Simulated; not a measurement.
GaSb under load (space group F-43m), r2SCAN with spin-orbit coupling, rigid bands. Condition of this run: hydrostatic pressure of 1.8 GPa (compression positive) (the target of the relaxation). Band gap 0.53 eV, N_c = 3.58e18 cm⁻³ and N_v = 6.36e18 cm⁻³ at 300 K, conductivity masses of 0.130 mₑ (electrons) and 0.266 mₑ (holes). Take k_BT = 0.02585 eV.

### Question
Find the intrinsic carrier density and the intrinsic Fermi level.

### Answer
n_i = √(N_c N_v) exp(−E_g/2k_BT) = 4.77e18 × exp(−10.25) = 1.7e14 cm⁻³. The level lies (k_BT/2) ln(N_v/N_c) = 7 meV from mid-gap (positive towards the conduction band). Each 0.1 eV added to the gap lowers n_i by a factor of 6.9.

### Question
A film of it is 5 nm thick. Estimate the confinement energies in an infinite well.

### Answer
ħ²π²/(2m t²) = 0.376 eV·nm²/(m/mₑ × t²) gives 116 meV for electrons and 56.5 meV for holes, so the gap would widen to about 0.70 eV. Finite barriers and nonparabolic bands lower this, and with several valleys or bands the heaviest mass along the normal sets the lowest level, not this average.

### Question
What thermal injection velocity √(2k_BT/πm) limits a ballistic channel?

### Answer
1.49e7 cm/s for electrons and 1.04e7 cm/s for holes, a ratio of √(m_h/m_e) = 1.43, for dilute carriers.

Rigid bands with the computed gap; masses take one relaxation time for all states. Geometry: cell and atoms relaxed with PBEsol.
